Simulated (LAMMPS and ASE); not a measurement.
Interatomic potentials scored against PBE on 6 thermal frames of TiB2 (alb2), 108 atoms, from CHGNet MD at 300 K and 0 GPa (started from the crystal; by its diffusion the run was solid).

Reference: DFT, PBE, plane waves, the unnamed code's default PAW set, run with the unnamed code at one k-point, whose own sampling error enters the misses (most for metals); rms force 1.04 eV/Å, static pressure 1.0 GPa, which carries the basis error of a finite cutoff. Potentials ran in LAMMPS and ASE. The frames were drawn by MD with CHGNet 0.3.0, so they lie where that potential goes, which can favour it. The MPtrj networks were trained on PBE and PBE+U, and their training set holds relaxations of crystals, many of these compositions among them. Potentials trained on another functional, or fitted to measurement, also carry the gap between that and the reference.

- CHGNet r2SCAN: CHGNet transfer-learned on r2SCAN data
- SevenNet-0: SevenNet-0, trained on MPtrj
- CHGNet 0.3.0: CHGNet 0.3.0, trained on MPtrj (PBE and PBE+U)
- SevenNet-l3i5: SevenNet-l3i5, trained on MPtrj

```
potential      force RMSE (eV/Å)  RMSE over rms force  force correlation  relative energy RMSE (meV/atom)  static pressure miss (GPa)
-------------  -----------------  -------------------  -----------------  -------------------------------  --------------------------
SevenNet-0                  0.30                 0.29               0.97                             0.56                        +0.1
SevenNet-l3i5               0.31                 0.30               0.98                             0.79                        +0.5
CHGNet 0.3.0                0.62                 0.59               0.93                              1.9                        -1.4
CHGNet r2SCAN               0.81                 0.78               0.87                              2.3                        -3.8
```
